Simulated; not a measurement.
Starting structure for H on the 1x1 (101) surface of tetragonal HfO2 (a metastable polymorph) (cut with top plane O), one in a 2x1 cell, started at the site 'bridge O-O (span 4.0 Å)'.

Host crystal: tetragonal HfO2, with a band gap (PBE, scalar-relativistic without spin-orbit coupling).

```xyz
37
Lattice="7.2087 0.0000 0.0000 0.0000 6.3798 0.0000 0.0000 0.0000 27.0000" Properties=species:S:1:pos:R:3 pbc="T T T"
O      1.8022     3.1786     9.7183
O      5.4065     3.1786     9.7183
O      0.0000     0.3987     9.8915
O      3.6044     0.3987     9.8915
Hf     0.0000     4.3219    10.6690
Hf     3.6044     4.3219    10.6690
Hf     1.8022     1.2825    10.5172
Hf     5.4065     1.2825    10.5172
O      1.8022     5.2749    11.1815
O      5.4065     5.2749    11.1815
O      0.0000     2.4889    11.5079
O      3.6044     2.4889    11.5079
O      1.8022     1.0607    12.6196
O      5.4065     1.0607    12.6196
O      0.0000     4.6421    12.8574
O      3.6044     4.6421    12.8574
Hf     0.0000     2.2520    13.5836
Hf     3.6044     2.2520    13.5836
Hf     1.8022     5.5521    13.4164
Hf     5.4065     5.5521    13.4164
O      1.8022     3.1620    14.1426
O      5.4065     3.1620    14.1426
O      0.0000     0.3636    14.3804
O      3.6044     0.3636    14.3804
O      1.8022     5.3152    15.4921
O      5.4065     5.3152    15.4921
O      0.0000     2.5292    15.8185
O      3.6044     2.5292    15.8185
Hf     0.0000     0.1418    16.4828
Hf     3.6044     0.1418    16.4828
Hf     1.8022     3.4823    16.3310
Hf     5.4065     3.4823    16.3310
O      1.8022     1.0256    17.1085
O      5.4065     1.0256    17.1085
O      0.0000     4.6255    17.2817
O      3.6044     4.6255    17.2817
H      0.9011     2.8256    18.1217
```

These are PBE (plane waves to 420 eV, PAW) values and carry that method's errors.

Slab: 37 atoms, 7.6 Å thick at the start under the adsorbate (thin: gaps and levels are the slab's own); k 3x3x1, smearing 0.01 eV, dipole-corrected; 16 atoms held, the rest relaxed; no symmetry held; spin-polarised, no spin-orbit, no U, no dispersion correction. Held atoms (counted from 1): 1, 2, 3, 4, 5, 6, 7, 8, 9, 10, 11, 12, 13, 14, 15, 16.

**Question.** Which atoms move most when this structure relaxes, how far, and what energy is gained?

**Answer.** the energy falls by 1.00 eV; the adsorbate broke or entered a bond of the host. The run ends with a moment of 1.0 μB a cell. At the end it is bonded to O. In PBE it is, or lies within 0.03 eV of, the lowest of the starts that converged. Moves over a fifth of the largest (Å, atoms counted from 1):

```tsv
atom	Δx	Δy	Δz
H37	-0.78	1.68	0.15
O35	-0.49	0.27	0.31
```

Path of the relaxation:

```tsv
step	E − E_final (eV)	largest force component (eV/Å)
1	1.003	0.307
4	0.900	0.084
7	0.815	0.223
10	0.616	0.307
13	0.132	0.622
16	0.018	0.398
21	0.000	0.051
24	0.000	0.011
```
